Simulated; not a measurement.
A 95-atom cell of Y on the Hf site + O vacancy in monoclinic HfO2, charge +1, off equilibrium (a step of a relaxation). All values below come from PBE, PAW (plane waves to 420 eV). 2×2×2 shifted k-points, no spin polarisation. The relaxation began from host sites, with small random moves.

```
95
Lattice="10.323 0.000 0.003 0.000 10.424 0.000 -1.800 0.000 10.552" Properties=species:S:1:pos:R:3 pbc="T T T"
Y      1.310     0.086     1.059
Hf     0.845     2.495     3.900
Hf     3.453     2.824     1.528
Hf     3.070     5.012     4.196
O     -0.376     0.905     4.383
O      1.477     3.901     5.222
O      1.835     3.923     2.546
O      2.148     1.333     2.764
O      2.905     1.375     0.066
O      4.198     3.482     3.450
O      4.657     4.326     0.816
Hf     0.352     0.211     6.376
Hf    -0.114     2.377     9.018
Hf     2.601     2.838     6.861
Hf     2.102     4.989     9.471
O     -1.429     1.048     9.829
O     -0.867     1.690     7.113
O      0.509     3.876    10.451
O      0.998     3.959     7.814
O      1.473     1.262     8.025
O      1.936     1.361     5.430
O      3.333     3.500     8.740
O      3.808     4.320     6.094
Hf     1.219     5.414     1.117
Hf     0.798     7.587     3.741
Hf     3.496     8.010     1.563
Hf     3.010    10.174     4.194
O     -0.392     6.053     4.461
O      0.036     6.924     1.834
O      1.434     9.087     5.176
O      1.966     9.061     2.605
O      2.386     6.433     2.765
O      2.808     6.514     0.145
O      4.280     8.723     3.466
O      4.657     9.549     0.826
Hf     0.335     5.444     6.389
Hf    -0.113     7.572     9.020
Hf     2.582     8.038     6.829
Hf     2.147    10.207     9.441
O     -1.341     6.114     9.779
O     -0.876     6.916     7.120
O      0.606     9.005    10.408
O      0.991     9.163     7.792
O      1.469     6.482     8.050
O      1.921     6.553     5.410
O      3.341     8.712     8.703
O      3.777     9.526     6.067
Hf     6.380     0.200     1.103
Hf     5.910     2.361     3.759
Hf     8.422     2.921     1.500
Hf     8.215     4.973     4.172
O      4.712     0.899     4.481
O      5.181     1.714     1.846
O      6.623     3.863     5.144
O      7.003     3.980     2.506
O      7.548     1.293     2.740
O      7.972     1.389     0.132
O      9.417     3.397     3.300
O      9.854     4.186     0.767
Hf     5.506     0.211     6.377
Hf     5.048     2.375     9.001
Hf     7.748     2.818     6.808
Hf     7.303     4.979     9.438
O      3.873     0.872     9.743
O      4.300     1.705     7.124
O      5.653     3.914    10.426
O      6.161     3.942     7.795
O      6.631     1.269     8.028
O      7.074     1.324     5.385
O      8.527     3.562     8.647
O      8.994     4.255     6.007
Hf     6.362     5.490     1.083
Hf     5.987     7.606     3.765
Hf     8.627     8.038     1.549
Hf     8.216    10.211     4.169
O      4.777     6.101     4.481
O      5.214     6.948     1.859
O      6.620     9.080     5.174
O      7.061     9.169     2.537
O      7.545     6.468     2.767
O      7.978     6.559     0.123
O      9.399     8.690     3.458
O      9.694     9.602     0.845
Hf     5.524     5.434     6.386
Hf     5.054     7.603     9.007
Hf     7.746     8.060     6.822
Hf     7.270    10.220     9.475
O      3.813     6.132     9.761
O      4.307     6.920     7.111
O      5.646     9.097    10.417
O      6.157     9.157     7.796
O      6.652     6.481     8.036
O      7.130     6.539     5.399
O      8.517     8.761     8.734
O      8.954     9.545     6.064
```

Q: Which atoms (counted from 1) feel the largest forces, and how much energy is released by the end of this relaxation?

A: 
```
atom     Fx     Fy     Fz  size (eV/Å)
----  -----  -----  -----  -----------
Hf2    0.24  -0.15   0.07         0.29
Hf50  -0.24   0.11  -0.12         0.29
Hf36   0.05   0.06   0.17         0.19
Hf24   0.14   0.03  -0.11         0.17
```
Relaxation lowers the energy by 0.015 eV.
